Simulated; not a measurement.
Start of a relaxation of W 3C with twin stacking, 12 layers (in a parent form that need not be the stable one):

```
CELL_PARAMETERS angstrom
      2.85507     0.00000     0.00000
     -1.42754     2.47256     0.00000
      0.00000     0.00000    27.97388
ATOMIC_POSITIONS crystal
  W  0.00000 0.00000 0.00000
  W  0.33333 0.66667 0.08333
  W  0.66667 0.33333 0.16667
  W  0.00000 0.00000 0.25000
  W  0.33333 0.66667 0.33333
  W  0.66667 0.33333 0.41667
  W  0.00000 0.00000 0.50000
  W  0.66667 0.33333 0.58333
  W  0.33333 0.66667 0.66667
  W  0.00000 0.00000 0.75000
  W  0.66667 0.33333 0.83333
  W  0.33333 0.66667 0.91667
```

Method: PBE (plane waves to 420 eV, PAW). No spin–orbit coupling. Its k-point mesh 27×27×4, Fermi–Dirac width 0.1 eV.

Held fixed: cell quantities a, b, gamma; free forces relaxed under 0.01 eV/Å.

Problem. What does it relax into, and how much energy is released?

Solution. The energy falls by 0.026 eV, and the end has space group P6_3/mmc, which the start had and the run cannot lower.

```
CELL_PARAMETERS angstrom
      2.85507     0.00000     0.00000
     -1.42754     2.47256     0.00000
      0.00000     0.00000    28.24959
ATOMIC_POSITIONS crystal
  W  0.00000 0.00000 0.00000
  W  0.33333 0.66667 0.08421
  W  0.66667 0.33333 0.16738
  W  0.00000 0.00000 0.25000
  W  0.33333 0.66667 0.33262
  W  0.66667 0.33333 0.41579
  W  0.00000 0.00000 0.50000
  W  0.66667 0.33333 0.58421
  W  0.33333 0.66667 0.66738
  W  0.00000 0.00000 0.75000
  W  0.66667 0.33333 0.83262
  W  0.33333 0.66667 0.91579
```
